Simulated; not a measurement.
**Hypothetical I4_132 B, carrier doping**

Start from B (space group I4_132, No. 214; a = 4.633 Å; a hypothetical phase, not in the database extracts checked).

Carriers are added at fixed cell with a uniform background; the Fermi–Dirac width is that of 300 K.

Calculations: PBEsol (plane waves to 420 eV, PAW, scalar-relativistic without spin-orbit coupling).

Notes on the quantities. Fermi level from band edge: Fermi level relative to the doped band's edge (positive inside the band; to 0.05 eV).

```tsv
change	Fermi level from band edge	gap between the host's bands	gap character
undoped	–	1.41 eV	indirect, P–H (20 % along) → Γ–P (20 % along)
electrons 1.0×10^21 cm⁻³	+0.10 eV	1.40 eV	indirect, P–H (20 % along) → Γ–P (20 % along)
electrons 1.5×10^21 cm⁻³	+0.15 eV	1.39 eV	indirect, P–H (20 % along) → Γ–P (20 % along)
electrons 2.0×10^21 cm⁻³	+0.20 eV	1.38 eV	indirect, P–H (20 % along) → Γ–P (20 % along)
electrons 1.0×10^22 cm⁻³	+0.65 eV	1.28 eV	indirect, P–H (20 % along) → still on Γ–P, about 0.3 Å⁻¹ from Γ
holes 1.0×10^21 cm⁻³	+0.10 eV	1.43 eV	indirect, P–H (20 % along) → Γ–P (20 % along)
holes 1.5×10^21 cm⁻³	+0.15 eV	1.44 eV	indirect, P–H (20 % along) → Γ–P (20 % along)
holes 2.0×10^21 cm⁻³	+0.20 eV	1.45 eV	indirect, P–H (20 % along) → Γ–P (20 % along)
holes 1.0×10^22 cm⁻³	+0.55 eV	1.63 eV	indirect, P–H (20 % along) → Γ–P (20 % along)
```


Carriers are added with a uniform compensating background; total energy and stress of such cells depend on the potential's zero and are not compared; many-body gap narrowing is missing at this level. No phonon test of stability was made.

The program is a code for electronic structure.
